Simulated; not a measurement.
**TiC (model structure, started from the TiAs type, P6₃/mmc, No. 194, 8 atoms in the cell): properties by level of theory**

```
level (code)         equilibrium lattice constant a (Å)  c axis length (Å)  formation enthalpy (eV/atom)
-------------------  ----------------------------------  -----------------  ----------------------------
PBE                                 (withheld)             10.450                    (withheld)
PBEsol                                   3.015             10.374                    (withheld)
PBE-D3(BJ)                               3.015             10.367                        -0.665
```

Question: Some entries are withheld; supply them.

Answer: 
- PBE, equilibrium lattice constant a (Å): 3.046
- PBE, formation enthalpy (eV/atom): -0.607
- PBEsol, formation enthalpy (eV/atom): -0.678

The program's density-functional and Hartree–Fock values are scalar-relativistic unless marked +SOC, with PAW data made under PBE.

A model structure was made by putting elements into a prototype or built by hand; it is no filed structure, need not be a known phase, and can be a saddle point held by its symmetry.
